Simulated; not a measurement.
```
CELL_PARAMETERS angstrom
     -4.29114     0.00004    -7.11951
      4.37996    -0.00005    -7.17369
      4.33563    -7.54311    -0.02710
ATOMIC_POSITIONS crystal
  Cu 0.91763 0.58933 0.32782
  Cu 0.40895 0.08042 0.32673
  Cu 0.92099 0.57680 0.83889
  Ag 0.40927 0.08227 0.84153
  Cu 0.83981 0.16715 0.17218
  Cu 0.33222 0.65715 0.17327
  Ag 0.81775 0.17380 0.65847
  Cu 0.33210 0.66569 0.66110
  I  0.72732 0.41386 0.31517
  I  0.23119 0.89085 0.33181
  I  0.72607 0.40457 0.84422
  I  0.23333 0.86715 0.84330
  I  0.14938 0.47266 0.16819
  I  0.66214 0.97904 0.18483
  I  0.13184 0.49879 0.65578
  I  0.64002 0.96046 0.65670
```

The numbers are results of r2SCAN (plane waves to 500 eV, PAW), not measurements. Spin–orbit coupling is left out; with elements this heavy it can move edges by tenths of an eV. Its k-point mesh 5×5×4, Fermi–Dirac width 0.01 eV.

Task: The cell above is already relaxed. Work out from its lattice and positions the composition and order of this alloy cell, and its volume per atom and bond lengths.

Result: A 16-atom cell of (Ag,Cu)I started in the wurtzite structure, site fractions Ag 0.250, Cu 0.750, short-range order -0.11 among the nearest mixed sites of the first mixed sublattice (0 is random, a negative value favours unlike neighbours), space group Cc at the end.
The volume per atom is 29.21 Å³ and the Cu–I bonds (within 1.22 times the sum of covalent radii) is 2.627 Å on average, from 2.614 to 2.638 (24). The Ag–I bonds (within 1.22 times the sum of covalent radii) is 2.806 Å on average, from 2.802 to 2.817 (8).
